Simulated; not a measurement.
Cell and atoms of amorphous Hf10Si10O31N6:

```
CELL_PARAMETERS angstrom
      9.07768    -0.54983     0.02662
     -0.54983     9.53724    -0.05887
      0.02662    -0.05887     9.19176
ATOMIC_POSITIONS crystal
  Hf 0.58306 0.59960 0.54025
  Hf 0.85048 0.00802 0.33801
  Hf 0.01531 0.29983 0.21643
  Hf 0.43523 0.34990 0.84503
  Hf 0.26661 0.29165 0.47237
  Hf 0.56673 0.17504 0.25356
  Hf 0.87290 0.63511 0.32905
  Hf 0.55815 0.87037 0.09016
  Hf 0.08055 0.20775 0.77116
  Hf 0.43804 0.50390 0.22084
  Si 0.60027 0.04491 0.81757
  Si 0.31971 0.02661 0.97396
  Si 0.10039 0.93309 0.20006
  Si 0.71339 0.63373 0.85617
  Si 0.12475 0.94846 0.52188
  Si 0.28140 0.62729 0.97963
  Si 0.84209 0.92275 0.68976
  Si 0.35771 0.81416 0.71012
  Si 0.94788 0.44912 0.54577
  Si 0.96227 0.49519 0.00737
  O  0.93978 0.82364 0.22182
  O  0.41581 0.48777 0.44908
  O  0.77819 0.75577 0.73702
  O  0.69146 0.00486 0.66937
  O  0.64055 0.69517 0.99877
  O  0.18793 0.90889 0.35431
  O  0.26610 0.17406 0.90797
  O  0.29224 0.35658 0.69127
  O  0.79183 0.20274 0.30192
  O  0.69146 0.99096 0.95461
  O  0.58498 0.52539 0.76336
  O  0.10512 0.61631 0.99457
  O  0.84029 0.53540 0.89254
  O  0.55452 0.35882 0.15307
  O  0.20745 0.84803 0.63126
  O  0.01946 0.33664 0.98482
  O  0.57801 0.21145 0.82006
  O  0.03482 0.34630 0.43405
  O  0.44241 0.19713 0.42098
  O  0.02036 0.60510 0.48683
  O  0.24549 0.36475 0.25204
  O  0.48182 0.76563 0.59779
  O  0.97066 0.36602 0.69538
  O  0.63939 0.64052 0.32658
  O  0.64334 0.94615 0.27471
  O  0.32020 0.67875 0.81730
  O  0.34951 0.47466 0.99775
  O  0.37180 0.70385 0.12268
  O  0.95333 0.02475 0.79639
  O  0.77239 0.48255 0.51040
  O  0.17753 0.91707 0.03848
  N  0.03198 0.08893 0.21872
  N  0.92689 0.90949 0.52232
  N  0.90992 0.49019 0.18456
  N  0.44055 0.04855 0.11069
  N  0.15521 0.12066 0.57769
  N  0.42186 0.94783 0.83386
```

Methods: PBE, scalar-relativistic without spin-orbit coupling; r2SCAN, scalar-relativistic without spin-orbit coupling; HSE06, scalar-relativistic without spin-orbit coupling. Neutral PBE cell, relaxed at the zone centre alone; sampling for its pressure and energy: a 2×2×2 Γ-centred mesh; Fermi-Dirac width 0.02 eV; no spin polarisation. Exact exchange is cut at the faces of this 9 Å cell, which leaves hybrid gaps a finite-size error.

A CHGNet melt-quench gave the starting glass, which DFT then relaxed. O and N atoms were pushed apart during the dynamics, to hinder bonds among them. The hot cell started wider than the set density and was brought back towards it in steps. It is the lowest in DFT energy of 2 quenches. It is a model cell: composition and starting density were chosen by hand, and all elements were melted together. No dispersion term was used. The quench was far faster than any real one, so the model tends to hold more defects than a real film. One small periodic cell is one sample of the glass; other quenches scatter about these values. Volume and shape were free in the relaxation.

**Question.** Give the pressure and the spacing of the highest filled and lowest empty levels.

**Answer.** 
```yaml
Pressure on a 2×2×2 Γ-centred mesh: 0.01 GPa
Largest force and stress component on that mesh (the relaxation ran on the zone centre alone): 0.10 eV/Å and 0.1 GPa
Level gap on a 2×2×2 Γ-centred mesh (PBE): 3.15 eV
Level gap at the zone centre (PBE): 3.20 eV
Level gap at the zone centre (r2SCAN): 3.58 eV
Level gap at the zone centre (HSE06): 4.47 eV
Distance between the nearest levels spread over more than a fifth of the atoms or a third of the atoms of their main element (six at least) (PBE, zone centre): 3.78 eV
```

**Question.** At PBE and the zone centre, how localised are the states just below and above the Fermi level (participation number: the atoms over which a state spreads)?

**Answer.** The highest filled state is spread over 3.2 atoms' worth, largest on N56, with weights by element (charge in smoothed Voronoi cells) N 0.71, O 0.18, Hf 0.08. The lowest empty state is spread over 10.8 atoms' worth, largest on Hf1, with weights by element (charge in smoothed Voronoi cells) Hf 0.50, O 0.41, N 0.06.

At PBE the levels at the filled edge of the gap are localised (band-tail or defect states), and the nearest spread-out levels lie 3.8 eV apart at the zone centre.

Neighbours within Hf-Hf 3.34 Å, Hf-Si 2.89 Å, Hf-O 2.56 Å, Hf-N 2.38 Å, Si-Si 2.60 Å, Si-O 1.92 Å, Si-N 2.02 Å, O-O 1.58 Å, O-N 1.64 Å, N-N 1.70 Å count as bonded. Two cations that share two anions don't count as bonded, nor two that share one unless they lie closer than Hf-Hf 3.25 Å, Hf-Si 2.81 Å, Si-Si 2.38 Å.
